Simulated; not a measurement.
System: interstitial Na in tetragonal SrTiO3 (charge state +1). The step: several atoms move together, Na the farthest; the atom moves 2.74 Å along (-0.30, 0.30, 0.19) of the unit cell; the moving atom starts with neighbours 2 O at 2.12, O at 2.14, O at 2.17; Sr at 2.36, Sr at 2.64 Å and ends with 4 O at 2.14; Sr at 2.31, Sr at 2.53 Å. A PBE band (plane-wave PAW, one k-point at (0.250, 0.250, 0.250), 80 host sites, 174 SCF runs with any check of the saddle's order, static, no finite-size correction) gives a forward barrier of 0.84 eV. The check of the saddle point's order was inconclusive. The charge state is imposed; whether it is stable for some Fermi level was not computed. Sites that were not tried may lie lower.

Single points at the band's start and saddle point can refine it. Rough cost of one point, in units of the band's mean SCF on the same machine:

| Level | Cost of one point |
|---|---|
| PBE, a 2×2×2 k-point mesh shifted by half a step | about 3 |
| r2SCAN at 500 eV, one k-point at (0.250, 0.250, 0.250) | under 2 |

Problem. Which of these move the barrier by more than 0.1 eV, and how far does each move it?

Solution. Not one does. PBE, a 2×2×2 k-point mesh shifted by half a step: +0.02 eV; r2SCAN at 500 eV, one k-point at (0.250, 0.250, 0.250): +0.03 eV. Each functional is compared with PBE at the same k-points.

The program is a code for electronic structure.
